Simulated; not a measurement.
This concerns the formation energy of Rb3N (anti-ReO3 type, Pm-3m) from the elements. Reaction: 3 Rb (bcc) + 1/2 N2 (gas) → Rb3N (anti-ReO3 type). The sign is products less reactants. The value is per atom of the solid.

Rb3N (anti-ReO3 type, Pm-3m), 4 atoms in the cell; this is a structure built by hand that this text hasn't matched to a measured one, k-point mesh 8×8×8 on the run's own vectors.
```xyz
4
Lattice="5.9497 0.0000 0.0000 0.0000 5.9497 0.0000 0.0000 0.0000 5.9497" Properties=species:S:1:pos:R:3 pbc="T T T"
Rb     0.0000     0.0000     2.9749
Rb     2.9749     0.0000     0.0000
Rb     0.0000     2.9749     0.0000
N      0.0000     0.0000     0.0000
```

Rb (bcc, Im-3m), 1 atom in the cell, k-point mesh 16×16×16 on the run's own vectors. Conventional cell: a = 5.668 Å, b = 5.668 Å, c = 5.668 Å, α = 90.00°, β = 90.00°, γ = 90.00°.

An isolated N2 molecule (singlet) in a box of 11 × 11 × 13 Å.

Computed with an electronic-structure code (plane waves, PAW), the program's default PAW set, cutoff 420 eV. The structures are at rest with PBE. Neutral cells; Fermi-Dirac smearing of at most 0.10 eV in the solids, energies taken to zero width. A dispersion term (D3(BJ), or D4 for r2SCAN) was computed beside these levels and is taken off wherever the name lacks it. No zero-point or thermal terms.

Problem. Give the value at the level PBE.

Solution. 0.58 eV/atom, for 3 Rb (bcc) + 1/2 N2 (gas) → Rb3N (anti-ReO3 type).

The program is an electronic-structure code.
